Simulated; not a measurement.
## FeRh, pressure series

Consider FeRh in the CsCl type structure (space group Pm-3m, No. 221; a = 2.965 Å; ferromagnetic).

Cell and atoms are relaxed at each pressure.

All numbers come from PBEsol (plane waves to 420 eV, PAW, no spin-orbit coupling).

| change | largest site moment | volume per atom |
|---|---|---|
| base | 3.16 μB | 13.04 Å³ |
| pressure −2 GPa | 3.17 μB | 13.16 Å³ |
| pressure −1 GPa | 3.16 μB | 13.10 Å³ |
| pressure 0.3 GPa | 3.16 μB | 13.02 Å³ |
| pressure 0.7 GPa | 3.15 μB | 13.00 Å³ |
| pressure 1.5 GPa | 3.15 μB | 12.95 Å³ |
| pressure 3 GPa | 3.14 μB | 12.87 Å³ |
| pressure 5 GPa | 3.13 μB | 12.76 Å³ |
| pressure 7.5 GPa | 3.11 μB | 12.64 Å³ |
| pressure 10 GPa | 3.10 μB | 12.52 Å³ |

The magnetic state is the one reached from the starting moments; the real material's order can differ, and small cells can't hold many antiferromagnetic ones. Load acts through the strain it causes; cell and atoms are relaxed under it. Whether these cells are dynamically stable was not tested. No other phases were tried under pressure.

The program is a quantum-chemistry and plane-wave code.
